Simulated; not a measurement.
## As: As → Rh

Start from As in the A7 type structure (space group R-3m, No. 166; a = 3.745 Å, c = 9.754 Å (hexagonal axes); layered).

One thing is altered: Rh takes the place of As on all its sites, then cell and atoms are relaxed.

All numbers come from PBEsol-D3(BJ) (PAW, without spin-orbit coupling). Settings: 19×19×19 k-points, 0.05 eV Fermi–Dirac smearing, for the changed cell.

```json
{
  "density": "11.24 g/cm³ (base 6.30 g/cm³)",
  "shortest_interatomic_distance": "2.478 Å (base 2.517 Å)",
  "band_gap": "zero (base zero)"
}
```

Stability against distortions was not tested. As relaxed here, Rh is a hypothetical phase, not in the database extracts checked. The final runs are not spin-polarised. Rh (to Pm-3m) changed shape or symmetry markedly on relaxing and may have left the parent's structure type. Rh has a high density of states at the Fermi level and may be magnetic at this level.
